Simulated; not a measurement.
A structure of Mg-slab on MoS2 (a run towards one local minimum of the spacing) (MoS2 trigonal-prismatic (1H); facing atoms over hollows or bridges; layers strained to one cell) off equilibrium:

```yaml
crystal:
  lattice:
    - [3.15398, 0.00000, 0.00000]
    - [-1.57699, 2.73143, 0.00000]
    - [0.00000, 0.00000, 31.70000]
  atoms:
    - { symbol: S, position: [0.66667, 0.33333, 0.28391] }
    - { symbol: Mo, position: [0.33333, 0.66667, 0.33312] }
    - { symbol: S, position: [0.66667, 0.33333, 0.38233] }
    - { symbol: Mg, position: [0.33333, 0.66667, 0.47382] }
    - { symbol: Mg, position: [0.66667, 0.33333, 0.55457] }
    - { symbol: Mg, position: [0.33333, 0.66667, 0.63533] }
    - { symbol: Mg, position: [0.66667, 0.33333, 0.71609] }
```

Calculation: PBE+D3(BJ) (plane waves to 420 eV, PAW). Spin–orbit coupling is left out; the runs are not spin-polarised. Its k-point mesh 15×15×1, Fermi–Dirac width 0.05 eV. A dipole correction is on.

### Question
What forces act on the atoms (eV/Å, in the order given)?

### Answer
| atom | Fx | Fy | Fz |
|---|---|---|---|
| S1 | 0.000 | 0.000 | -0.171 |
| Mo2 | 0.000 | 0.000 | -0.208 |
| S3 | 0.000 | 0.000 | 0.488 |
| Mg4 | 0.000 | 0.000 | -0.153 |
| Mg5 | 0.000 | 0.000 | 0.038 |
| Mg6 | 0.000 | 0.000 | -0.066 |
| Mg7 | 0.000 | 0.000 | 0.072 |
